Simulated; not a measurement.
System: Mg vacancy in MgF2 (Pnnm) (charge state -2). Computed with PBE, PAW (plane waves to 420 eV).

Cell of 72 host sites held at the relaxed PBE lattice, which is almost tetragonal, so that the host is nearly the rutile structure; the Γ point alone; Fermi-Dirac width 0.01 eV, spin-restricted; finite-size errors left in. Energies are static. The charge state is imposed; whether it is stable for some Fermi level was not computed. Forms of the defect that were not tried may lie lower.

Barriers: single points on a 2×2×2 k-point mesh shifted by half a step at the bands' geometries.

The step: one Mg atom jumps into the vacancy from a nearby Mg site; the atom moves 2.94 Å along (0.00, 0.00, 0.95) of the unit cell; the moving atom starts with neighbours 2 F at 1.90, 2 F at 2.05, 2 F at 2.08 Å and ends with 2 F at 1.90, 2 F at 2.05, 2 F at 2.08 Å.

Question: What is the computed migration barrier of this step (PBE, PAW)?

Answer: 1.22 eV, the same both ways. At the saddle the moving atom has neighbours 2 F at 1.80, F at 1.93, F at 2.17 Å. The program found a first-order saddle point.
